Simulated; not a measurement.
Start of a relaxation of alpha-tellurene on alpha-tellurene (facing atoms over hollows or bridges):

```
CELL_PARAMETERS angstrom
      4.15842     0.00000     0.00000
     -2.07921     3.60130     0.00000
      0.00000     0.00000    28.45400
ATOMIC_POSITIONS crystal
  Te 0.66667 0.33333 0.31630
  Te 0.00000 0.00000 0.38091
  Te 0.33333 0.66667 0.44552
  Te 0.00000 0.00000 0.55447
  Te 0.33333 0.66667 0.61908
  Te 0.66667 0.33333 0.68369
```

Calculation: PBE+D3(BJ) (plane waves to 420 eV, PAW). Spin–orbit coupling is left out. Its k-point mesh 9×9×1, Fermi–Dirac width 0.01 eV. A dipole correction is on.

Held fixed: the whole cell; free forces relaxed under 0.012 eV/Å.

Problem. What does it relax into, and how much energy is released?

Solution. The energy falls by 0.015 eV, and the end has space group P-3m1, which the start had and the run cannot lower; the largest move of an atom within the cell is 0.125 Å (Te4).

```
CELL_PARAMETERS angstrom
      4.15842     0.00000     0.00000
     -2.07921     3.60130     0.00000
      0.00000     0.00000    28.45400
ATOMIC_POSITIONS crystal
  Te 0.66667 0.33333 0.32030
  Te 0.00000 0.00000 0.38488
  Te 0.33333 0.66667 0.44990
  Te 0.00000 0.00000 0.55008
  Te 0.33333 0.66667 0.61511
  Te 0.66667 0.33333 0.67969
```
